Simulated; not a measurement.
AlN, response to strain

Consider AlN in the wurtzite structure (space group P6_3mc, No. 186).

```
CELL_PARAMETERS angstrom
      3.13023     0.00000     0.00000
     -1.56512     2.71086     0.00000
      0.00000     0.00000     5.01801
ATOMIC_POSITIONS crystal
  Al 0.33333 0.66667 0.00023
  Al 0.66667 0.33333 0.50023
  N  0.33333 0.66667 0.38177
  N  0.66667 0.33333 0.88177
```

Cartesian axes are those of the cell as printed.

Strains are applied to the cell and any free atomic positions relax.

Computed with an electronic-structure code, PBE, PAW, cutoff 420 eV, scalar-relativistic without spin-orbit coupling.

Notes on the quantities. energy relative to the base: free energy F; pressure: mean of the normal stresses, compression positive.

```tsv
case	energy relative to the base	pressure	band gap	volume per atom
base	0 meV/atom	0.00 GPa	4.03 eV	10.65 Å³
tensor shear ε_xz = +0.33 %	+0.2 meV/atom	0.01 GPa	4.03 eV	10.65 Å³
tensor shear ε_xz = +2.00 %	+5.9 meV/atom	0.03 GPa	(withheld)	10.64 Å³
tensor shear ε_xz = +0.67 %	+0.7 meV/atom	0.01 GPa	4.02 eV	10.64 Å³
tensor shear ε_xz = +1.67 %	(withheld)	0.02 GPa	3.98 eV	10.64 Å³
tensor shear ε_xz = +1.33 %	+2.6 meV/atom	0.02 GPa	4.00 eV	10.64 Å³
tensor shear ε_xz = +1.00 %	+1.5 meV/atom	0.01 GPa	(withheld)	10.64 Å³
```

Task: What belongs in the blanks?

Result: 
- tensor shear ε_xz = +2.00 %, band gap: 3.96 eV
- tensor shear ε_xz = +1.67 %, energy relative to the base: +4.1 meV/atom
- tensor shear ε_xz = +1.00 %, band gap: 4.01 eV

Whether these cells are dynamically stable was not tested.
